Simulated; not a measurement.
What uniaxial strain ε_xx = −0.49 % does to NbN

Consider NbN in the rock salt structure (space group Fm-3m, No. 225; a = 4.422 Å; relaxed with 0.1 eV smearing). Axes: x, y, z lie along the cube axes.

The change: uniaxial strain ε_xx = −0.49 %, all other strain components held at zero, atoms relaxed at fixed cell.

Computed with PBE (plane waves to 420 eV, PAW, no spin-orbit coupling), earlier PAW set. Γ-centred 22×22×22 mesh, Fermi–Dirac width 0.1 eV.

The volume per atom decreases by 0.05 Å³ to 10.76 Å³ and the space group changes from Fm-3m (No. 225) to I4/mmm (No. 139). The shortest interatomic distance drops by 0.011 Å, from 2.211 Å to 2.200 Å and the energy rises by 0.5 meV/atom. The pressure (mean of the normal stresses, compression positive) goes from zero to 1.5 GPa and the band gap is still zero. The stress (xx, yy, zz, yz, xz, xy; compression positive) comes out as (3.2, 0.7, 0.7, 0.0, 0.0, 0.0) GPa.

Final structure:

```yaml
crystal:
  lattice:
    - [0.00000, 2.21098, 2.21098]
    - [2.20015, 0.00000, 2.21098]
    - [2.20015, 2.21098, 0.00000]
  atoms:
    - { symbol: N, position: [0.00000, 0.00000, 0.00000] }
    - { symbol: Nb, position: [0.50000, 0.50000, 0.50000] }
```

Cost of the whole job for the changed cell (relaxation, final SCF and bands): around 20 core-seconds (rough).

No phonon test of stability was made. The final runs are not spin-polarised.

The program is a first-principles code.
